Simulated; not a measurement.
Consider this model of amorphous Si80.

```xyz
80
Lattice="11.6059 -0.0808 -0.2090 -0.0808 11.7717 0.1316 -0.2090 0.1316 11.8401" Properties=species:S:1:pos:R:3 pbc="T T T"
Si     3.1992     0.4125     0.3368
Si     4.6601     2.3560     3.8596
Si     3.0552    10.3955     3.6822
Si     2.1022     5.4518     2.6845
Si     2.4656     3.1425     3.2721
Si     9.1732     2.6391     5.6533
Si     4.8390    10.0494     9.1513
Si     9.0331     4.5138     8.5521
Si     5.6808     2.8297     5.9392
Si     7.5001    11.5980    10.6896
Si     3.0746     3.5271     9.8116
Si     9.3415     0.9224     4.0806
Si    11.0260    11.2402     4.7504
Si     7.4958     4.3410     5.4704
Si     2.8385     5.1512     6.5667
Si    11.4135     8.0958     0.3783
Si     6.9464     7.3628     6.4712
Si     6.0991     5.8943     1.7751
Si     2.8410     9.0563     8.3220
Si     6.7583     5.2370    11.4219
Si     0.7223     7.4218     5.9494
Si     9.3725     0.1696     9.1155
Si     2.5922     6.5875     4.6964
Si     6.2979     7.3810     4.0574
Si     5.5376     0.4849     9.5120
Si    10.8733    11.7775    11.1067
Si     9.5010     7.8556    10.5732
Si     1.7409     3.1537     5.5243
Si     4.0948     8.3447     4.3997
Si    11.3706     4.2082     8.2023
Si     6.3467     2.8876     0.2203
Si     4.3824     1.9561    10.9358
Si     0.8685     2.7121     9.7696
Si     3.3363     5.6654    10.8030
Si     7.6569     9.2539    11.2900
Si     8.8181     3.8778     2.2773
Si     2.8416     1.4374     6.7551
Si     9.7167     1.6770     1.8825
Si     6.5124     1.3294     7.5507
Si     1.5675     8.9097    11.2539
Si    10.1113     8.2433     8.3148
Si     1.3288     0.7186     8.4919
Si     4.3427    10.5546     1.7271
Si     7.7691     1.0343     0.6779
Si     8.4926     8.0138     3.4057
Si     9.0685     6.4481     7.0923
Si     8.4219     9.6033     1.6639
Si     4.0536     3.4020     7.5734
Si    -0.0642     6.0806     1.8193
Si     9.7027     5.9391     3.1573
Si     7.4159    11.2672     4.3425
Si     5.9934    11.3758     6.1210
Si     0.5669     9.1487     7.5397
Si     6.6522    11.1497     2.1505
Si     0.7856    11.1848     3.0298
Si     4.0342     0.2947     5.0040
Si     6.4637     9.5227     7.4397
Si     5.0342     6.3175     7.5970
Si     9.0747    10.2271     7.5215
Si     5.3507     6.4425     9.9488
Si     9.1408     9.7546     5.0303
Si     1.6137     1.4540     1.7995
Si     3.8394     8.5311     0.6102
Si    11.3260    11.2324     7.0496
Si    10.4032     4.2447     0.4363
Si     5.4134     8.5864    10.8838
Si     1.4870    11.2457    10.6672
Si     1.1271     6.1148     7.9324
Si     8.6995     2.1328     7.9208
Si     3.8023     6.2299     1.2379
Si    10.5405     5.9075     5.3303
Si    11.5106     2.0733     0.0869
Si     4.3776     8.4179     6.7188
Si     5.5836     5.0518     4.2073
Si    11.2105     3.7353     5.9083
Si    10.7274    10.2284     1.2275
Si     6.4213     3.5057     2.4864
Si     2.1166     7.2917     9.6673
Si     8.9425     5.5252    10.6686
Si     6.4587     4.4323     7.6795
```

Computed with PBE, scalar-relativistic without spin-orbit coupling (plane waves to 420 eV, PAW).

The cell was made by melting and quenching with the CHGNet potential and then relaxed with DFT. The hot cell started wider than the set density and was brought back towards it in steps. It is the lowest in DFT energy of 4 quenches. It is a model cell: composition and starting density were chosen by hand, and all elements were melted together. No dispersion term was used. Its density started from a set value of 2.35 and ended at 2.31 g/cm³. The quench (nominally 58 K/ps over its main leg) was far faster than any real one, so the model tends to hold more defects than a real film. One small periodic cell is one sample of the glass; other quenches scatter about these values. Volume and shape were free in the relaxation. On a 2×2×2 Γ-centred mesh force components of up to 0.25 eV/Å stay, since the relaxation ran on one k-point at (1/4, 1/4, 1/4).

Bonds are counted up to Si-Si 2.70 Å.

Problem. Give the coordination numbers, mean bond lengths and angles.

Solution. 
| Item | Result |
|---|---|
| Mean coordination of Si | 4.08 (74 with 4, 6 with 5) |
| Mean Si-Si bond | 2.397 Å (spread 0.064 Å, 163 counted) |
| Bond angle at Si | mean 107.2°, spread 16.3° |

Problem. Which atoms depart from the most common coordination of their element?

Solution. Si9 has 5 (Si39 2.35 Å, Si2 2.36 Å, Si48 2.38 Å, Si14 2.41 Å, Si80 2.49 Å; Si74 at 2.82 Å just beyond); Si15 has 5 (Si48 2.36 Å, Si23 2.37 Å, Si68 2.39 Å, Si28 2.51 Å, Si58 2.69 Å); Si48 has 5 (Si15 2.36 Å, Si9 2.38 Å, Si11 2.45 Å, Si37 2.45 Å, Si80 2.62 Å); Si58 has 5 (Si80 2.36 Å, Si73 2.37 Å, Si60 2.38 Å, Si17 2.45 Å, Si15 2.69 Å); Si72 has 5 (Si62 2.38 Å, Si26 2.42 Å, Si65 2.46 Å, Si38 2.57 Å, Si33 2.68 Å); Si77 has 5 (Si31 2.35 Å, Si36 2.43 Å, Si74 2.46 Å, Si2 2.51 Å, Si18 2.51 Å).
